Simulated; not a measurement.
```yaml
crystal:
  lattice:
    - [3.65751, 0.00000, 0.00000]
    - [-1.82876, 3.16750, 0.00000]
    - [0.00000, 0.00000, 53.92267]
  atoms:
    - { symbol: Be, position: [0.00000, 0.00000, 0.00001] }
    - { symbol: Se, position: [0.00000, 0.00000, 0.04179] }
    - { symbol: Be, position: [0.66667, 0.33333, 0.05572] }
    - { symbol: Se, position: [0.66667, 0.33333, 0.09726] }
    - { symbol: Be, position: [0.33333, 0.66667, 0.11114] }
    - { symbol: Se, position: [0.33333, 0.66667, 0.15272] }
    - { symbol: Be, position: [0.00000, 0.00000, 0.16660] }
    - { symbol: Se, position: [0.00000, 0.00000, 0.20817] }
    - { symbol: Be, position: [0.66667, 0.33333, 0.22214] }
    - { symbol: Se, position: [0.66667, 0.33333, 0.26391] }
    - { symbol: Be, position: [0.00000, 0.00000, 0.27784] }
    - { symbol: Se, position: [0.00000, 0.00000, 0.31938] }
    - { symbol: Be, position: [0.33333, 0.66667, 0.33335] }
    - { symbol: Se, position: [0.33333, 0.66667, 0.37512] }
    - { symbol: Be, position: [0.00000, 0.00000, 0.38905] }
    - { symbol: Se, position: [0.00000, 0.00000, 0.43060] }
    - { symbol: Be, position: [0.66667, 0.33333, 0.44448] }
    - { symbol: Se, position: [0.66667, 0.33333, 0.48605] }
    - { symbol: Be, position: [0.33333, 0.66667, 0.49993] }
    - { symbol: Se, position: [0.33333, 0.66667, 0.54150] }
    - { symbol: Be, position: [0.00000, 0.00000, 0.55547] }
    - { symbol: Se, position: [0.00000, 0.00000, 0.59724] }
    - { symbol: Be, position: [0.33333, 0.66667, 0.61117] }
    - { symbol: Se, position: [0.33333, 0.66667, 0.65271] }
    - { symbol: Be, position: [0.66667, 0.33333, 0.66668] }
    - { symbol: Se, position: [0.66667, 0.33333, 0.70845] }
    - { symbol: Be, position: [0.33333, 0.66667, 0.72238] }
    - { symbol: Se, position: [0.33333, 0.66667, 0.76393] }
    - { symbol: Be, position: [0.00000, 0.00000, 0.77781] }
    - { symbol: Se, position: [0.00000, 0.00000, 0.81938] }
    - { symbol: Be, position: [0.66667, 0.33333, 0.83326] }
    - { symbol: Se, position: [0.66667, 0.33333, 0.87483] }
    - { symbol: Be, position: [0.33333, 0.66667, 0.88880] }
    - { symbol: Se, position: [0.33333, 0.66667, 0.93058] }
    - { symbol: Be, position: [0.66667, 0.33333, 0.94450] }
    - { symbol: Se, position: [0.66667, 0.33333, 0.98604] }
```

Calculation: PBE (plane waves to 420 eV, PAW). No spin–orbit coupling; PBE gaps are too small against experiment. Its k-point mesh 9×9×1, Fermi–Dirac width 0.01 eV.

Which polytype is this, and how does it compare with the cubic form?

BeSe 18R (hccchc), stacking ACBACABACBABCBACBC, hexagonality 33 %, space group R3m (a stacking that need not occur in nature); +1.6 meV/atom against 3C, layer spacing over a = 0.8191 (ideal 0.8165).
